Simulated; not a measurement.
A geometry from early in the relaxation of the (31-41) surface of hcp Be in its 1x1 cell, outermost plane spacing 0.09 Å in the ideal cut.

```xyz
40
Lattice="4.2252 0.0000 0.0000 0.0119 6.9673 0.0000 0.0000 0.0000 26.5000" Properties=species:S:1:pos:R:3 pbc="T T T"
Be     2.8782     6.3254     8.1033
Be     3.7802     4.3085     8.1928
Be     4.0769     1.1915     8.6404
Be     0.7655     6.1418     8.7299
Be     1.0622     3.0248     9.1774
Be     1.9643     1.0079     9.2669
Be     2.2729     4.8581     9.7144
Be     3.1749     2.8412     9.8040
Be     3.4834     6.6914    10.2515
Be     0.1602     4.6746    10.3410
Be     0.4570     1.5575    10.7885
Be     1.3708     6.5079    10.8780
Be     1.6676     3.3908    11.3256
Be     2.5696     1.3740    11.4151
Be     2.8782     5.2242    11.8626
Be     3.7802     3.2073    11.9521
Be     4.0769     0.0902    12.3997
Be     0.7655     5.0406    12.4892
Be     1.0622     1.9236    12.9367
Be     1.9761     6.8739    13.0262
Be     2.2729     3.7569    13.4738
Be     3.1749     1.7400    13.5633
Be     3.4834     5.5902    14.0108
Be     0.1602     3.5733    14.1003
Be     0.4570     0.4563    14.5479
Be     1.3708     5.4067    14.6374
Be     1.6676     2.2896    15.0849
Be     2.5696     0.2727    15.1744
Be     2.8782     4.1229    15.6220
Be     3.7802     2.1061    15.7115
Be     4.0888     5.9562    16.1590
Be     0.7655     3.9394    16.2485
Be     1.0622     0.8223    16.6960
Be     1.9761     5.7727    16.7856
Be     2.2729     2.6556    17.2331
Be     3.1749     0.6388    17.3226
Be     3.4834     4.4890    17.7701
Be     0.1602     2.4721    17.8596
Be     0.4688     6.3223    18.3072
Be     1.3708     4.3054    18.3967
```

Slab: 40 atoms, 10.3 Å thick at the start (thin: gaps and levels are the slab's own); k 9x6x1, smearing 0.1 eV, dipole-corrected; one frame; start symmetry kept, larger cells not searched; no spin, no spin-orbit, no U.

Problem. Which of the free atoms feel forces over three tenths of the largest with PBE, and what are they?

Solution. 

```csv
atom,Fx (eV/Å),Fy,Fz
Be1,0.51,-0.10,0.58
Be40,-0.51,0.10,-0.58
Be2,-0.27,0.09,0.72
Be39,0.27,-0.09,-0.72
Be4,-0.23,-0.08,-0.44
Be37,0.23,0.08,0.44
Be7,-0.32,-0.15,-0.33
Be34,0.32,0.15,0.33
Be8,0.08,0.23,-0.35
Be33,-0.08,-0.23,0.35
Be6,0.01,-0.20,-0.29
Be35,-0.01,0.20,0.29
Be3,0.15,0.19,0.18
Be38,-0.15,-0.19,-0.18
Be14,0.09,0.02,-0.20
Be27,-0.09,-0.02,0.20
```
